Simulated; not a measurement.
Step 1 of the relaxation of Ti interstitial started as a split pair with Ti in hcp Ti, charge 0: positions (Å) and forces (eV/Å). Method: PBE, PAW (plane waves to 420 eV). 4×4×4 shifted k-points, no spin polarisation. The relaxation began from host sites. No random moves were made, so the site's symmetry is held. Other starts of this defect can end lower.

```
49
Lattice="8.8159 0.0000 0.0000 0.0000 10.1797 0.0000 0.0000 0.0000 9.3031" Properties=species:S:1:pos:R:3:forces:R:3 pbc="T T T"
Ti     0.0000     3.3932     3.4886    0.0000    4.9474    2.8886
Ti     1.4693     0.8483     3.4886    4.2860   -2.4806    2.8836
Ti     1.4693     4.2416     1.1629    0.3243   -0.0825    0.0000
Ti     0.0000     1.6966     5.8144    0.0000   -0.0027    0.0000
Ti     0.0000     3.3932     8.1402    0.0000    4.9474   -2.8886
Ti     1.4693     0.8483     8.1402    4.2860   -2.4806   -2.8836
Ti     1.4693     4.2416     5.8144    0.0546    0.1685    0.0000
Ti     0.0000     6.7865     1.1629    0.0000   -0.0310    0.0000
Ti     0.0000     8.4831     3.4886    0.0000   -0.3415   -0.0996
Ti     1.4693     5.9382     3.4886   -0.0865   -0.0071    0.0105
Ti     1.4693     9.3314     1.1629   -0.2363   -0.2281    0.0000
Ti     0.0000     6.7865     5.8144    0.0000    0.2071    0.0000
Ti     0.0000     8.4831     8.1402    0.0000   -0.3415    0.0996
Ti     1.4693     5.9382     8.1402   -0.0865   -0.0071   -0.0105
Ti     1.4693     9.3314     5.8144    0.1121   -0.1025    0.0000
Ti     2.9386     1.6966     1.1629    0.0933    0.3212    0.0000
Ti     2.9386     3.3932     3.4886    0.2893    0.1815   -0.0873
Ti     4.4080     0.8483     3.4886    0.0000   -0.1590    0.0178
Ti     4.4080     4.2416     1.1629    0.0000   -0.0539    0.0000
Ti     2.9386     1.6966     5.8144    0.1267   -0.0361    0.0000
Ti     2.9386     3.3932     8.1402    0.2893    0.1815    0.0873
Ti     4.4080     0.8483     8.1402    0.0000   -0.1590   -0.0178
Ti     4.4080     4.2416     5.8144    0.0000   -0.0418    0.0000
Ti     2.9386     6.7865     1.1629    0.0150   -0.0090    0.0000
Ti     2.9386     8.4831     3.4886    0.0413    0.0498    0.0122
Ti     4.4080     5.9382     3.4886    0.0000    0.0443    0.0041
Ti     4.4080     9.3314     1.1629    0.0000    0.0891    0.0000
Ti     2.9386     6.7865     5.8144    0.0333   -0.0066    0.0000
Ti     2.9386     8.4831     8.1402    0.0413    0.0498   -0.0122
Ti     4.4080     5.9382     8.1402    0.0000    0.0443   -0.0041
Ti     4.4080     9.3314     5.8144    0.0000   -0.1683    0.0000
Ti     5.8773     1.6966     1.1629   -0.0933    0.3212    0.0000
Ti     5.8773     3.3932     3.4886   -0.2893    0.1815   -0.0873
Ti     7.3466     0.8483     3.4886   -4.2860   -2.4806    2.8836
Ti     7.3466     4.2416     1.1629   -0.3243   -0.0825    0.0000
Ti     5.8773     1.6966     5.8144   -0.1267   -0.0361    0.0000
Ti     5.8773     3.3932     8.1402   -0.2893    0.1815    0.0873
Ti     7.3466     0.8483     8.1402   -4.2860   -2.4806   -2.8836
Ti     7.3466     4.2416     5.8144   -0.0546    0.1685    0.0000
Ti     5.8773     6.7865     1.1629   -0.0150   -0.0090    0.0000
Ti     5.8773     8.4831     3.4886   -0.0413    0.0498    0.0122
Ti     7.3466     5.9382     3.4886    0.0865   -0.0071    0.0105
Ti     7.3466     9.3314     1.1629    0.2363   -0.2281    0.0000
Ti     5.8773     6.7865     5.8144   -0.0333   -0.0066    0.0000
Ti     5.8773     8.4831     8.1402   -0.0413    0.0498   -0.0122
Ti     7.3466     5.9382     8.1402    0.0865   -0.0071   -0.0105
Ti     7.3466     9.3314     5.8144   -0.1121   -0.1025    0.0000
Ti     0.0000     1.6966    -0.4371    0.0000   -0.0025    8.5610
Ti     0.0000     1.6966     2.7629    0.0000   -0.0025   -8.5610
```

The cell's energy here lies 8.20 eV above the relaxed end, reached after 11 steps.
